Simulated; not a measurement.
**Sr₂Sb (I4/mmm, No. 139): c axis length by level of theory**

No measured value is used here.

```tsv
level (code)	value (Å)
LDA	17.417
PBE	17.836
PBE-D3(BJ)	17.649
r²SCAN	___
r²SCAN-D4	17.766
```

**Question.** What belongs in the gaps?

**Answer.** 
- r²SCAN, value (Å): 17.810

The program's density-functional and Hartree–Fock values are scalar-relativistic unless marked +SOC, with PAW data made under PBE.
